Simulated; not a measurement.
## Quick settings and what they miss: AlInSb2 (P-4m2, 4 atoms in the cell)

Self-consistent single point.

```
CELL_PARAMETERS angstrom
      4.61342     0.00000     0.00000
      0.00000     4.61342     0.00000
      0.00000     0.00000     6.49992
ATOMIC_POSITIONS crystal
  Al 0.00000 0.00000 0.00000
  In 0.50000 0.50000 0.50000
  Sb 0.00000 0.50000 0.23337
  Sb 0.50000 0.00000 0.76663
```

Method: PBEsol, harder PAW files (source: dft) made with PBE (plane waves).

Base settings: basis.ecutwfc = 66.1 Ry; kpoints.mp_grid.grid = 4 4 3; hamiltonian.xc = pbesol; hamiltonian.pseudopotentials = {kind: paw, source: dft}; scf.occupations.method = fermi_dirac; scf.occupations.width = 0.0015 Ry.

Tight run (finer mesh or higher cutoff; not a proven limit): basis.ecutwfc: 66.1 Ry → 92.6 Ry; kpoints.mp_grid.grid: 4 4 3 → 6 6 5; scf.convergence.dr2_threshold: default (1e-07 eV) → 1e-09 eV. It gave Fermi level (on the code's own zero) 7.05 eV; pressure -3.32 GPa; largest force (vector length) 0.033 eV/Å.

Quick runs, as changes from the base:
- A: the base itself
- B: basis.ecutwfc: 66.1 Ry → 39.7 Ry; kpoints.mp_grid.grid: 4 4 3 → 1 1 1; hamiltonian.xc: pbesol → lda [LDA (PW92)]
- C: basis.ecutwfc: 66.1 Ry → 46.3 Ry; kpoints.mp_grid.grid: 4 4 3 → 4 4 4; scf.convergence.dr2_threshold: default (1e-07 eV) → 0.0001 eV
- D: kpoints.mp_grid.grid: 4 4 3 → 4 4 4; scf.occupations.method: fermi_dirac → methfessel_paxton; scf.occupations.width: 0.0015 Ry → 0.01 Ry

Energies are extrapolated to zero smearing width, which holds to low order in the width alone.

Dashes: energy of B, another energy zero.

† marks runs with another functional, U, potentials or spin treatment: their distance from the tight run is not a convergence error alone.

The count of work is k-points × plane waves × bands × iterations; it is no time. 

Pressures in the table are the program's without its Pulay estimate, at a fixed set of plane waves; the tight run's value above holds the estimate.

The starting cell comes from a database of computed structures (which also holds hypothetical and non-ambient phases and stackings), without a prior relaxation at this level. Its lattice was rescaled by a random factor within 2.5 % of one. In the base run, with a pressure of about -3 GPa the cell is away from its equilibrium volume at this level. The cutoff lies below the one recommended for these files. The run gives no clean gap (levels at the Fermi energy touch, overlap or are partly filled at this smearing), which alone does not show that the compound is a metal. Without a gap this mesh is coarse (it stands for a supercell whose shortest vector is 18 Å).

```
run  energy less tight (meV/atom)  pressure less tight (GPa)  largest miss in a force vector (eV/Å)  count of work / tight
---  ----------------------------  -------------------------  -------------------------------------  ---------------------
A                            19.7                       0.19                                  0.030                   0.17
B†                              –                      17.94                                  2.048                  0.017
C                            27.5                      -0.22                                  0.019                   0.13
D                            20.9                       0.11                                  0.018                   0.29
```

Among the runs at the tight run's level, the energy misses run from 19.7 to 27.5 meV/atom.

Left out of this page: 2 runs of the series outside the window shown, repeating another row's setting, or not comparable.

Keys are those of the program.
